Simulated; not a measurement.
The reference is AlAs in the zinc blende structure (space group F-43m, No. 216; a = 5.6743 Å). Axes: x, y, z lie along the cube axes.

Modification: tensor shear ε_xy = −1.81 % (engineering shear γ = -0.0362), atoms relaxed at fixed cell.

Levels (PAW, earlier PAW set): PBEsol (420 eV, no spin-orbit coupling); r2SCAN (500 eV, no spin-orbit coupling); HSE06 (420 eV, no SOC); PBEsol+SOC (420 eV, with spin-orbit coupling); HSE06+SOC (420 eV, spin-orbit coupling included).

At the geometry relaxed with PBEsol, these levels gave the following band gaps, in shuffled order: (a) 1.57 eV, (b) 1.11 eV, (c) 1.85 eV, (d) 1.06 eV, (e) 1.79 eV.

Match each gap to its level.

(a) r2SCAN; (b) PBEsol; (c) HSE06; (d) PBEsol+SOC; (e) HSE06+SOC.

Single points use the geometry relaxed with PBEsol. The hybrid gap comes from the SCF mesh plus the semilocal run's edge points and a few special points and is an upper bound. Differences between runs with and without spin-orbit coupling are approximate. The cells carry an imposed strain or load. Whether these cells are dynamically stable was not tested.
